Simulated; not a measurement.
Start of a relaxation of a free zigzag chain of Y atoms:

```xyz
2
Lattice="13.0000 0.0000 0.0000 0.0000 11.0000 0.0000 0.0000 0.0000 5.2700" Properties=species:S:1:pos:R:3 pbc="T T T"
Y      5.6475     5.5000     0.0000
Y      7.3525     5.5000     2.6350
```
Starting moments (μB, in the order of the record's atoms Y Y): 1.0 1.0.

Calculation: PBE (plane waves to 420 eV, PAW). Mesh 1×1×58. Collinear spin, started with parallel moments. Isolated but for its images some 11 Å away. A hypothetical model. Fermi–Dirac width 0.02 eV. Atoms and the period are free.

**Question.** What does it relax into, and how much energy is released?

**Answer.** The free energy falls by 1.749 eV a period.

```xyz
2
Lattice="13.0000 0.0000 0.0000 0.0000 11.0000 0.0000 0.0000 0.0000 3.4297" Properties=species:S:1:pos:R:3 pbc="T T T"
Y      5.1337     5.5000     0.0000
Y      7.8663     5.5000     1.7149
```
